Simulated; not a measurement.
A geometry from early in the relaxation of C on the 1x1 (111) surface of fcc Ir, one in a 2x2 cell, started at the site 'bridge Ir-Ir (span 2.7 Å)'.

```xyz
17
Lattice="5.4744 0.0000 0.0000 -2.7372 4.7410 0.0000 0.0000 0.0000 26.0000" Properties=species:S:1:pos:R:3 pbc="T T T"
Ir     0.0000     1.5803     9.7031
Ir    -1.3686     3.9508     9.7031
Ir     2.7372     1.5803     9.7031
Ir     1.3686     3.9508     9.7031
Ir     1.3686     0.7902    11.8962
Ir     0.0000     3.1606    11.8962
Ir     4.1058     0.7902    11.8962
Ir     2.7372     3.1606    11.8962
Ir     0.0007     0.0004    14.1016
Ir    -1.3827     2.3623    14.0978
Ir     2.7326    -0.0038    14.1159
Ir     1.3630     2.3684    14.1159
Ir     0.0113     1.5861    16.3925
Ir    -1.3579     3.9577    16.3925
Ir     2.7426     1.5834    16.3009
Ir     1.3658     3.9492    16.3139
C      0.6872     0.3967    17.8620
```

Model: 17-atom slab, 6.6 Å thick at the start under the adsorbate (thin: gaps and levels are the slab's own), 6x6x1 mesh, Fermi-Dirac 0.1 eV, dipole correction, one frame; held to the start's symmetry, so lower structures may exist; no spin, no spin-orbit, no U, no dispersion correction.

Q: Which of the free atoms feel forces over three tenths of the largest in PBE, and what are they? Held atoms (counted from 1): 1, 2, 3, 4, 5, 6, 7, 8.

A: 

```json
[
 {"atom": "C17", "Fx (eV/Å)": "-0.02", "Fy": "-0.01", "Fz": "-2.90"},
 {"atom": "Ir13", "Fx (eV/Å)": "0.30", "Fy": "-0.25", "Fz": "1.48"},
 {"atom": "Ir14", "Fx (eV/Å)": "-0.07", "Fy": "0.39", "Fz": "1.48"}
]
```
